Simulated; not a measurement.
Time series of an NVE run of Ta (bcc), cell Ta54, begun in the crystal structure, held near 7 GPa [in the run: it stayed crystalline; density 16.87 g/cm³]. Calculation: PBE (plane waves, PAW). Free energies are counted from the first row's. On the run's last frame a denser k-mesh moved the forces by 0.060 eV/Å rms, the static pressure by -0.45 GPa and the free energy by 11 meV/atom, which is about how far such values are converged.

| t (fs) | F − F0 (eV) | E_kin (eV) | P (GPa) |
|---|---|---|---|
| 0.0 | 0.000 | 2.434 | 6.75 |
| 84.0 | 0.532 | 1.903 | 6.85 |
| 168.0 | 0.452 | 1.983 | 6.89 |
| 252.0 | 0.409 | 2.026 | 6.91 |
| 336.0 | 0.422 | 2.013 | 6.81 |
| 420.0 | 0.637 | 1.799 | 6.91 |
| 504.0 | 0.146 | 2.289 | 6.79 |
| 588.0 | 0.341 | 2.094 | 6.80 |
| 672.0 | 0.215 | 2.220 | 6.80 |
| 756.0 | 0.635 | 1.800 | 6.91 |
| 840.0 | 0.417 | 2.018 | 6.85 |
| 924.0 | 0.236 | 2.199 | 6.82 |
| 1008.0 | 0.312 | 2.122 | 6.80 |
| 1092.0 | 0.482 | 1.953 | 6.83 |
| 1176.0 | 0.137 | 2.297 | 6.75 |
| 1260.0 | 0.593 | 1.842 | 6.86 |
| 1344.0 | 0.319 | 2.116 | 6.81 |
| 1428.0 | 0.592 | 1.843 | 6.86 |
| 1512.0 | 0.212 | 2.222 | 6.76 |
| 1596.0 | 0.511 | 1.924 | 6.87 |
| 1680.0 | 0.184 | 2.251 | 6.77 |
| 1764.0 | 0.673 | 1.762 | 6.88 |
| 1848.0 | 0.368 | 2.067 | 6.82 |
| 1932.0 | 0.503 | 1.932 | 6.86 |
| 2016.0 | 0.282 | 2.152 | 6.76 |
| 2100.0 | 0.288 | 2.147 | 6.82 |
| 2184.0 | 0.506 | 1.929 | 6.89 |
| 2268.0 | 0.334 | 2.100 | 6.81 |
| 2352.0 | 0.260 | 2.175 | 6.82 |
| 2436.0 | 0.593 | 1.842 | 6.87 |
| 2520.0 | 0.370 | 2.064 | 6.85 |
| 2604.0 | 0.185 | 2.248 | 6.77 |
| 2688.0 | 0.407 | 2.028 | 6.79 |
| 2772.0 | 0.492 | 1.942 | 6.86 |
| 2856.0 | 0.538 | 1.897 | 6.88 |
| 2940.0 | 0.038 | 2.395 | 6.72 |
| 3024.0 | 0.315 | 2.118 | 6.85 |
| 3108.0 | 0.334 | 2.100 | 6.80 |
| 3192.0 | 0.687 | 1.748 | 6.85 |
| 3276.0 | 0.013 | 2.421 | 6.77 |
| 3360.0 | 0.599 | 1.835 | 6.87 |
| 3444.0 | 0.087 | 2.347 | 6.72 |
| 3528.0 | 0.416 | 2.017 | 6.86 |
| 3612.0 | 0.337 | 2.097 | 6.86 |
| 3696.0 | 0.499 | 1.935 | 6.87 |
| 3780.0 | 0.421 | 2.013 | 6.80 |
| 3864.0 | 0.405 | 2.029 | 6.81 |
| 3948.0 | 0.220 | 2.213 | 6.82 |
| 4032.0 | 0.427 | 2.006 | 6.84 |
| 4116.0 | 0.475 | 1.959 | 6.87 |
| 4200.0 | 0.343 | 2.091 | 6.85 |
| 4284.0 | 0.467 | 1.967 | 6.84 |
| 4368.0 | 0.512 | 1.922 | 6.85 |
| 4452.0 | 0.265 | 2.168 | 6.79 |
| 4536.0 | 0.402 | 2.031 | 6.83 |
| 4620.0 | 0.314 | 2.119 | 6.80 |
| 4704.0 | 0.567 | 1.867 | 6.87 |
| 4788.0 | 0.534 | 1.900 | 6.89 |
| 4872.0 | 0.480 | 1.953 | 6.86 |
| 4956.0 | 0.058 | 2.375 | 6.73 |
| 5040.0 | 0.446 | 1.987 | 6.87 |
| 5124.0 | 0.301 | 2.133 | 6.84 |
| 5208.0 | 0.711 | 1.723 | 6.90 |
| 5292.0 | 0.370 | 2.064 | 6.84 |
| 5376.0 | 0.067 | 2.366 | 6.77 |
| 5460.0 | 0.389 | 2.044 | 6.84 |
| 5544.0 | 0.584 | 1.850 | 6.89 |
| 5628.0 | 0.231 | 2.202 | 6.81 |
| 5712.0 | 0.604 | 1.830 | 6.86 |
| 5796.0 | 0.101 | 2.332 | 6.79 |
| 5880.0 | 0.834 | 1.600 | 6.92 |
| 5964.0 | 0.206 | 2.227 | 6.86 |
| 6048.0 | 0.256 | 2.177 | 6.81 |

### Question
Estimate the mean temperature and pressure of the run and judge its energy conservation.

### Answer
With 3N − 3 = 159 degrees of freedom, T = 2⟨E_kin⟩/((3N − 3)k_B) = 298 K over all steps; mean pressure 6.83 GPa; F + E_kin drifts by -0.01 meV/atom per ps, negligible against the kinetic energy of 38 meV/atom.
